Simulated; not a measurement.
Take CuI in the wurtzite structure (space group P6_3mc, No. 186; a = 4.187 Å, c = 6.898 Å) as the base. Axes: x lies along a and z along c of the hexagonal cell.

Structures relaxed with PBEsol, spin-orbit coupling left out.

Base:

Simulated powder pattern, Co Kα, λ = 1.79026 Å (kinematic, ideal powder, no thermal factors, no anomalous dispersion; the 10 strongest lines at most, above 2 %, up to 2θ = 90°):

| 2θ (°) | I/Imax (%) | hkl |
|---|---|---|
| 28.58 | 100 | (100) |
| 30.09 | 62 | (002) |
| 32.39 | 96 | (101) |
| 41.98 | 38 | (102) |
| 50.63 | 83 | (110) |
| 54.90 | 87 | (103) |
| 60.02 | 53 | (112) |
| 61.39 | 16 | (201) |
| 77.92 | 31 | (203) |
| 87.93 | 23 | (105) |

After one change:

Simulated powder pattern, Co Kα, λ = 1.79026 Å (kinematic, ideal powder, no thermal factors, no anomalous dispersion; the 10 strongest lines at most, above 2 %, up to 2θ = 90°):

```tsv
2θ (°)	I/Imax (%)
28.59	100
30.09	62
32.23	32
32.55	33
50.63	83
54.59	29
55.23	29
59.43	19
60.03	18
60.64	16
```

### Question
Which of these changes matches the shifts?
A) biaxial strain −0.51 %, plane normal [001], relaxed out of plane
B) isotropic strain −5.51 %
C) tensor shear ε_yz = −1.19 %
D) uniaxial strain ε_yy = +3.86 %

### Answer
C, tensor shear ε_yz = −1.19 %. Its volume per atom is 26.18 Å³ against 26.18 Å³, and its space group is Cm (No. 8).

No phonon test of stability was made. The final runs are not spin-polarised. This is not the structure that CuI has at room temperature and ambient pressure.
